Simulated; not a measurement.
# Response to strain in KTaO3

Base system: KTaO₃ in the cubic perovskite structure (space group Pm-3m, No. 221; a = 4.023 Å). Axes: x, y, z lie along the cube axes.

Strains are applied to the cell. Inversion symmetry is kept and holds every atom at its ideal fractional position, so polar shifts of the atoms are left out.

Levels (PAW, earlier PAW set): PBE (420 eV, no spin-orbit coupling); r2SCAN (500 eV, spin-orbit coupling left out).

The base cell above is that of PBE; each level relaxes its own structures.

| case | band gap, PBE | band gap, r2SCAN |
|---|---|---|
| tensor shear ε_xy = −0.40 % | 2.16 eV | 2.63 eV |
| strain tensor (xx, yy, zz, yz, xz, xy) = (+0.46, +0.96, −1.82, −0.02, −1.37, +0.72) % | 2.09 eV | 2.56 eV |
| tensor shear ε_xz = −0.93 % | 2.14 eV | 2.60 eV |

PBE lies below r2SCAN in every row, by 0.46 eV to 0.47 eV. They put the cases in the same order.

Spin-orbit coupling, missing from the scalar runs, can matter with Ta. No phonon test of stability was made.
